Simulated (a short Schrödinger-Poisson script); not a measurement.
# Gated Al0.25Ga0.75N/GaN polarisation-induced gas

System: gated Al0.25Ga0.75N/GaN polarisation-induced gas, at 300 K.

| layer | material | thickness (nm) | Na (cm⁻³) |
|---|---|---|---|
| 1 | Al0.25Ga0.75N | 10 | - |
| 2 | GaN | 6000 | 2e15 |

The device is made up for the run: typed textbook-type constants, with dimensions and the other settings drawn at random. Al0.25Ga0.75N: permittivity 9.35, conduction-band edge (eV) 0.336, gap (eV) 3.91, electron mass (mₑ) 0.23, Nv at 300 K (cm⁻³) 4.6e19. GaN: permittivity 9.5, conduction-band edge (eV) 0, gap (eV) 3.43, Nv at 300 K (cm⁻³) 4.6e19.

Channel valleys (confinement mass, in-plane density-of-states mass, number): Γ 0.2, 0.2, 1. At the gate the conduction-band edge of layer 1 lies 1.17 eV − eVg above the Fermi level of the channel; the field vanishes at the back. Sheet of polarisation charge: +1.2e13 e/cm² at 10 nm from the gate. The barrier under the gate holds no holes. Gaps are held at their typed values at every temperature. Mesh 0.08 nm at interfaces.

Solved with a short Schrödinger-Poisson script written for these runs: 1D Poisson equation in equilibrium, electrons quantum, Hartree (BenDaniel-Duke, 40 states a valley, the channel's in-plane mass for all, wave functions free to enter the barrier), parabolic valleys, classical holes, full ionisation, no traps, pinning or gate leakage.

```csv
Vg (V),electrons (cm⁻²),in the channel layer,C (μF/cm²),Γ E0 (meV),Γ E1 (meV)
0.5,8.49e12,7.73e12,0.760,-87.8,20.4
0.35,7.78e12,7.16e12,0.753,-80.2,23.4
0.2,7.08e12,6.58e12,0.747,-72.4,26.4
0.05,6.38e12,5.98e12,0.740,-64.5,29.5
-0.1,5.69e12,5.38e12,0.734,-56.5,32.6
-0.25,5.01e12,4.77e12,0.726,-48.2,35.9
-0.4,4.33e12,4.16e12,0.718,-39.6,39.3
-0.55,3.67e12,3.54e12,0.708,-30.5,43.0
-0.7,3.01e12,2.92e12,0.696,-20.8,47.1
-0.85,2.36e12,2.31e12,0.680,-10.1,51.9
-1,1.74e12,1.71e12,0.658,2.3,57.9
-1.15,1.14e12,1.12e12,0.622,17.6,66.1
-1.3,5.83e11,5.78e11,0.554,39.3,79.9
-1.45,1.38e11,1.37e11,0.357,81.1,113.2
-1.6,1.82e9,1.81e9,0.0176,195.1,223.5
-1.75,6.07e6,6.05e6,0.00687,342.8,370.7
```

Gate voltages with under 1e6 electrons/cm² are left out.

Subbands count from the Fermi level.
